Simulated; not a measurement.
A computed series for Li2O2: pressure series

Base system: Li₂O₂ (space group P6_3/mmc, No. 194; a = 3.123 Å, c = 7.565 Å; with O–O pairs, as in a peroxide).

Cell and atoms are relaxed at each pressure.

Level of theory: PBEsol, PAW, 420 eV (no SOC).

```csv
P (GPa),V (Å³/atom)
-1.99,8.211
-0.99,8.094
0.70,7.916
1.50,7.838
2.99,7.703
4.99,7.540
9.98,7.195
```

A third-order Birch–Murnaghan fit to these points gives V₀ = 7.99 Å³/atom, B₀ = 76 GPa and B₀′ = 4.3. At pressure 10 GPa the volume is 90.1 % of V₀.

Between the base and pressure 5 GPa the gap moves from 2.20 eV to 2.28 eV, a mean slope of 16 meV/GPa.

Load acts through the strain it causes; cell and atoms are relaxed under it. Whether these cells are dynamically stable was not tested. Competing high-pressure phases were not computed.
